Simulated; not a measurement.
## BeTe, response to strain

The parent structure is BeTe in the zinc blende structure (space group F-43m, No. 216; a = 5.664 Å). Axes: x, y, z lie along the cube axes.

Strains are applied to the cell and any free atomic positions relax; under biaxial strain the out-of-plane vector relaxes too; under stress the whole cell relaxes.

All numbers come from plane-wave PAW DFT at the PBE level (unnamed code 420 eV), no spin-orbit coupling.

```csv
case,band gap,shortest interatomic distance,gap character,smallest direct gap
base,2.03 eV,2.452 Å,–,3.64 eV
"biaxial strain +4.51 %, plane normal [001], relaxed out of plane",1.62 eV,2.499 Å,"indirect, Γ → M",3.07 eV
"biaxial strain −0.90 %, plane normal [111], relaxed out of plane",1.96 eV,2.437 Å,"indirect, Γ → F",3.48 eV
"biaxial strain +0.55 %, plane normal [111], relaxed out of plane",2.01 eV,2.453 Å,"indirect, Γ → F",3.56 eV
uniaxial strain ε_yy = +5.81 %,1.94 eV,2.501 Å,"indirect, Γ → X",3.18 eV
"uniaxial stress, 8 GPa tension along z",1.69 eV,2.503 Å,"indirect, Γ → X",2.98 eV
tensor shear ε_xy = +0.47 %,1.99 eV,2.448 Å,"indirect, Γ → X",3.56 eV
tensor shear ε_yz = −3.44 %,___,___,"indirect, Γ → X",___
"uniaxial stress, 1 GPa tension along x",1.98 eV,2.457 Å,"indirect, Γ → X",3.60 eV
"uniaxial stress, 1 GPa compression along x",1.88 eV,2.448 Å,"indirect, Γ → M",3.56 eV
```

Problem. Complete the table.

Solution. 
- tensor shear ε_yz = −3.44 %, band gap: 1.52 eV
- tensor shear ε_yz = −3.44 %, shortest interatomic distance: 2.423 Å
- tensor shear ε_yz = −3.44 %, smallest direct gap: 2.88 eV

With Te present, leaving out spin-orbit coupling can change the band edges. Beyond what the load breaks, stability against distortions was not tested. Labels are those of the standard path for the cell's own space group.
